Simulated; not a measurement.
Take Gd in the hcp (Mg type) structure (space group P6_3/mmc, No. 194; a = 3.655 Å, c = 5.848 Å; ferromagnetic; relaxed with 0.1 eV smearing) as the base.

(Cell as relaxed with PBE.)

Levels (PAW): PBE (420 eV, scalar-relativistic without spin-orbit coupling); PBEsol (420 eV, scalar-relativistic without spin-orbit coupling).

Each level relaxes its own structure.

| base | PBE | PBEsol |
|---|---|---|
| volume per atom | 33.84 Å³ | 31.44 Å³ |
| lattice parameter a | 6.908 bohr | 6.745 bohr |
| band gap | zero | zero |
| largest site moment | 7.32 μB | 7.29 μB |

One thing is altered: every lattice vector is stretched by 0.34 %, atoms relaxed at fixed cell.

```tsv
quantity	PBE	PBEsol
energy relative to the base (free energy F)	+0.3 meV/atom	+0.3 meV/atom
band gap	zero	zero
largest site moment	7.33 μB	7.29 μB
magnetic state	ferromagnetic	ferromagnetic
```

The two agree on the energy relative to the base, band gap and magnetic state. Neither level is exact; PBEsol is the comparison here, not a measurement.

The magnetic state is the one reached from the starting moments; the real material's order can differ, and small cells can't hold many antiferromagnetic ones. The state of the 4f shell was not checked for lower solutions. The cells carry an imposed strain or load. Whether these cells are dynamically stable was not tested.
